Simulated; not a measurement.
# Point defects in LiH

Start from a 16-atom supercell of LiH in the rock salt structure (space group Fm-3m, No. 225; a = 4.0071 Å) at its relaxed geometry.

One neutral defect a cell, atoms relaxed at fixed cell.

Method: Kohn–Sham DFT with the PBE functional, run with PAW and 420 eV plane waves, no SOC.

```tsv
variant	largest displacement of a host atom from its site in the perfect cell	pressure	energy gained by relaxation
perfect supercell	–	0.0 GPa	–
Li vacancy, symmetric start	0.10 Å	-0.8 GPa	0.08 eV
H vacancy, symmetric start	0.03 Å	0.7 GPa	0.02 eV
Li interstitial (started 1.42 Å from the nearest host atom)	0.90 Å	6.6 GPa	–
H on a Li site (antisite), symmetric start	0.03 Å	-2.4 GPa	0.01 eV
```

Perfect LiH is non-magnetic; other spin states of the defects were not ruled out. The cell is small, so the values are those of an ordered compound at a high defect concentration; dilute-limit values will differ. The mesh was chosen for an insulator and is coarse for the gapless case. Defects with a symmetric start kept the site's symmetry and may sit on a saddle; the others started slightly shaken. Starting moments died away, wholly or in part, for Li interstitial (started 1.42 Å from the nearest host atom) and H on a Li site (antisite); another magnetic solution may exist.
